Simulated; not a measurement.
MgCO3 (R-3c, No. 167) was calculated with r²SCAN (PAW).

Settings: plane-wave cutoff 560 eV, 10×10×10 k mesh, Fermi–Dirac smearing 0.01 eV, scalar-relativistic PAW data made under PBE.

Cell (measured lattice):

```
CELL_PARAMETERS angstrom
      2.31750     1.33801     5.00633
     -2.31750     1.33801     5.00633
      0.00000    -2.67602     5.00633
ATOMIC_POSITIONS crystal
  Mg 0.50000 0.50000 0.50000
  Mg 0.00000 0.00000 0.00000
  O  0.02780 0.75000 0.47220
  O  0.97220 0.25000 0.52780
  O  0.75000 0.47220 0.02780
  O  0.25000 0.52780 0.97220
  O  0.47220 0.02780 0.75000
  O  0.52780 0.97220 0.25000
  C  0.75000 0.75000 0.75000
  C  0.25000 0.25000 0.25000
```

Task: Predict the band gap, smallest direct gap on the k points sampled and direct gap at Γ.

Result: 
- band gap: 5.78 eV (indirect)
- smallest direct gap on the k points sampled: 6.38 eV
- direct gap at Γ: 6.48 eV

Note: cell and atoms aren't relaxed at this level (largest force component 0.21 eV/Å, pressure -1.1 GPa).

The computed numbers hold no vibrational or temperature effects.

The program is a quantum-chemistry and plane-wave code.
